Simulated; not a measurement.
Start from MgSe in the rock salt structure (space group Fm-3m, No. 225; a = 5.391 Å). Axes: x, y, z lie along the cube axes.

Method: LDA, spin-orbit coupling left out.

Strains are applied to the cell and any free atomic positions relax.

One change was made to it. Results:

```json
[
 {"quantity": "energy relative to the base (free energy F)", "base": "0 meV/atom", "after": "+1.5 meV/atom"},
 {"quantity": "band gap", "base": "1.72 eV", "after": "1.59 eV"},
 {"quantity": "pressure (mean of the normal stresses, compression positive)", "base": "0.00 GPa", "after": "0.01 GPa"}
]
```

Task: Which change produced these results?
A) tensor shear ε_xy = +0.57 %
B) tensor shear ε_xy = +1.14 %
C) tensor shear ε_xy = +1.71 %

Result: B, tensor shear ε_xy = +1.14 %. For comparison, the band gap in the other runs: tensor shear ε_xy = +0.57 % gives 1.66 eV; tensor shear ε_xy = +1.71 % gives 1.51 eV.

Stability against distortions was not tested.
